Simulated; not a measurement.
For SiC (model structure, started from the GeS type, Pnma, No. 62, 8 atoms in the cell), PBEsol (PAW) gives:

equilibrium volume per atom: 11.78 Å³/atom
formation enthalpy: -0.050 eV/atom

Problem. What does PBE-D3(BJ) (plane waves, PAW) give for the same quantities?

Solution. 
- equilibrium volume per atom: 11.69 Å³/atom (falls by 0.8 %)
- formation enthalpy: -0.049 eV/atom (moves by +0.001 eV/atom)

Changes are worked out from the printed values.

Unless a cell is named, each level is at its own relaxed cell (PBEsol 11.78, PBE-D3(BJ) 11.69 Å³/atom).

The program's density-functional and Hartree–Fock values are scalar-relativistic unless marked +SOC, with PAW data made under PBE.

A model structure was made by putting elements into a prototype or built by hand; it is no filed structure, need not be a known phase, and can be a saddle point held by its symmetry.
